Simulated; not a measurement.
A set of related cells and their work function (top / bottom face where they differ).

Cell A: a stack of composition Ru20Si4O8 built on Ru (hcp, P6₃/mmc) (0001), with 20 atoms on that crystal's sites, 32 atoms, hexagonal cell of 5.40 Å (25.2 Å²), symmetry P3m1, 15.5 Å thick under 16 Å of vacuum, in-plane vectors held at the crystal's, which may strain the added film; planes from bottom to top: Ru4 × 5 | O3 | Si2 | O2 | Si2 | O3; spin state with PBE: run without spin, k-point mesh 8×8×1.
```yaml
crystal:
  lattice:
    - [5.39895, 0.00000, 0.00000]
    - [2.69947, 4.67563, 0.00000]
    - [0.00000, 0.00000, 31.59992]
  atoms:
    - { symbol: Ru, position: [0.99981, 0.99981, 0.25513] }
    - { symbol: Ru, position: [0.50039, 0.99981, 0.25513] }
    - { symbol: Ru, position: [0.99981, 0.50039, 0.25513] }
    - { symbol: Ru, position: [0.50000, 0.50000, 0.25507] }
    - { symbol: Ru, position: [0.83347, 0.33326, 0.32064] }
    - { symbol: Ru, position: [0.33326, 0.33326, 0.32064] }
    - { symbol: Ru, position: [0.83333, 0.83333, 0.32056] }
    - { symbol: Ru, position: [0.33326, 0.83347, 0.32064] }
    - { symbol: Ru, position: [0.99988, 0.99988, 0.38836] }
    - { symbol: Ru, position: [0.50024, 0.99988, 0.38836] }
    - { symbol: Ru, position: [0.99988, 0.50024, 0.38836] }
    - { symbol: Ru, position: [0.50000, 0.50000, 0.38818] }
    - { symbol: Ru, position: [0.83298, 0.33351, 0.45618] }
    - { symbol: Ru, position: [0.33351, 0.33351, 0.45618] }
    - { symbol: Ru, position: [0.83333, 0.83333, 0.45624] }
    - { symbol: Ru, position: [0.33351, 0.83298, 0.45618] }
    - { symbol: Ru, position: [0.00077, 0.00077, 0.52173] }
    - { symbol: Ru, position: [0.49846, 0.00077, 0.52173] }
    - { symbol: Ru, position: [0.00077, 0.49846, 0.52173] }
    - { symbol: Ru, position: [0.50000, 0.50000, 0.52107] }
    - { symbol: Si, position: [0.83333, 0.83333, 0.62756] }
    - { symbol: O, position: [0.83333, 0.83333, 0.67887] }
    - { symbol: Si, position: [0.83333, 0.83333, 0.73019] }
    - { symbol: Si, position: [0.16667, 0.16667, 0.62752] }
    - { symbol: O, position: [0.16667, 0.16667, 0.67885] }
    - { symbol: Si, position: [0.16667, 0.16667, 0.73017] }
    - { symbol: O, position: [0.99997, 0.50007, 0.61153] }
    - { symbol: O, position: [0.00001, 0.49998, 0.74670] }
    - { symbol: O, position: [0.50007, 0.99997, 0.61153] }
    - { symbol: O, position: [0.49998, 0.00001, 0.74670] }
    - { symbol: O, position: [0.99997, 0.99997, 0.61153] }
    - { symbol: O, position: [0.00001, 0.00001, 0.74670] }
```

Cell B: a stack of composition Ru20Si4O9 built on Ru (hcp, P6₃/mmc) (0001), with 20 atoms on that crystal's sites, 33 atoms, hexagonal cell of 5.40 Å (25.2 Å²), symmetry Cm, 16.1 Å thick under 16 Å of vacuum, in-plane vectors held at the crystal's, which may strain the added film; planes from bottom to top: Ru4 × 5 | O | O3 | Si2 | O2 | Si2 | O3; spin state with PBE: run without spin, k-point mesh 8×8×1.
```xyz
33
Lattice="5.3989 0.0000 0.0000 2.6995 4.6756 0.0000 0.0000 0.0000 31.5999" Properties=species:S:1:pos:R:3 pbc="T T T"
Ru    -0.4243     0.2522     7.8700
Ru     2.2754     0.2448     7.8588
Ru     0.9191     2.5792     7.8700
Ru     3.6309     2.5793     7.8699
Ru     4.9745     1.8036     9.9161
Ru     2.2752     1.8083     9.9349
Ru     6.3287     4.1389     9.9349
Ru     3.6207     4.1389     9.9349
Ru    -0.4243     0.2448    12.0780
Ru     2.2753     0.2449    12.0406
Ru     0.9256     2.5829    12.0780
Ru     3.6245     2.5830    12.0781
Ru     4.9742     1.8038    14.1762
Ru     2.2748     1.8225    14.2366
Ru     6.3415     4.1315    14.2363
Ru     3.6083     4.1322    14.2366
Ru    -0.4246     0.1549    16.3438
Ru     2.2764     0.2443    16.2435
Ru     1.0033     2.6280    16.3438
Ru     3.5448     2.6290    16.3436
Si     7.4917     3.4674    20.1710
O      7.4865     3.4704    21.7938
Si     7.4900     3.4684    23.4158
Si     2.0944     0.3493    20.1794
O      2.0973     0.3477    21.7991
Si     2.0927     0.3503    23.4202
O      2.0949     1.9068    19.6596
O      2.0919     1.9098    23.9385
O      3.4414    -0.4284    19.6525
O      3.4422    -0.4288    23.9433
O      0.7459    -0.4299    19.6596
O      0.7418    -0.4288    23.9385
O      4.9701     1.8061    17.4902
```

Plane-wave PAW calculations with the program, its PAW set soft_1, cutoff 420 eV, 500 eV for r2SCAN. The structures are at rest with PBE+D3(BJ), within the held lattices; other levels are single points on them. Neutral cells; Fermi-Dirac smearing of at most 0.10 eV in the solids, energies taken to zero width. The lattices are those relaxed with PBE+D3(BJ) or held as stated, so at other levels the solids can be strained, which adds to the spread. Larger cells are relaxed from a start prepared with the learned potential CHGNet, on a coarser mesh till forces fall under 0.03 eV/Å, which some starts already meet. The structures are the rest points that the relaxations reached, not proven lowest. The d electrons get no Hubbard U. No correction for cell size. Spin-orbit coupling is left out. A dispersion term ran beside these levels; it doesn't touch the electrons. Vacuum level less Fermi level; the slabs are metallic.

### Question
What does PBE give for the work function (top / bottom face where they differ) of each cell (eV)?

### Answer
```json
[
 {"cell": "A", "PBE": "3.85 / 4.99"},
 {"cell": "B", "PBE": "4.84 / 5.00"}
]
```

With PBE the top face's value of B exceeds that of A by 0.99 eV.

### Question
And at the other levels?

### Answer
```
cell       r2SCAN
----  -----------
A     3.75 / 5.00
B     4.84 / 5.01
```

With r2SCAN the top face's value of B exceeds that of A by 1.09 eV.
